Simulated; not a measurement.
The starting structures come from a database of crystals and need not be the phases stable at ambient conditions.

## Evanescent states of Li₂GeF₆ (P4_2/mnm, not sure to be the ambient phase, 18 atoms a cell, 10.0 Å³ an atom) along the normal of (110)

All values below come from r2SCAN (plane waves, PAW).

The gap is the functional's own, uncorrected, and κ follows it; spin-orbit coupling is left out. Mid-gap values are interpolated between the computed energies.

Energies count from the valence-band top; κ is the least over a 6×4 mesh across the current.

| E (eV) | κ (1/Å) | where |
|---|---|---|
| 0.16 | 0.340 | Γ |
| 0.48 | 0.444 | Γ |
| 0.80 | 0.494 | Γ |
| 1.12 | 0.532 | Γ |
| 1.44 | 0.560 | Γ |
| 1.76 | ___ | Γ |
| 2.08 | ___ | Γ |
| 2.40 | ___ | Γ |
| 2.72 | ___ | Γ |
| 3.04 | ___ | Γ |
| 3.36 | ___ | Γ |
| 3.68 | ___ | Γ |
| 4.00 | ___ | Γ |
| 4.32 | ___ | Γ |
| 4.64 | ___ | Γ |
| 4.96 | ___ | Γ |
| 5.28 | ___ | Γ |
| 5.60 | 0.488 | Γ |
| 5.92 | 0.449 | Γ |
| 6.24 | 0.400 | Γ |
| 6.56 | 0.336 | Γ |
| 6.88 | 0.240 | Γ |

Task: Fill in the missing entries.

Result: 
- 1.76, κ (1/Å): 0.582
- 2.08, κ (1/Å): 0.597
- 2.40, κ (1/Å): 0.608
- 2.72, κ (1/Å): 0.614
- 3.04, κ (1/Å): 0.615
- 3.36, κ (1/Å): 0.613
- 3.68, κ (1/Å): 0.607
- 4.00, κ (1/Å): 0.597
- 4.32, κ (1/Å): 0.584
- 4.64, κ (1/Å): 0.567
- 4.96, κ (1/Å): 0.545
- 5.28, κ (1/Å): 0.519
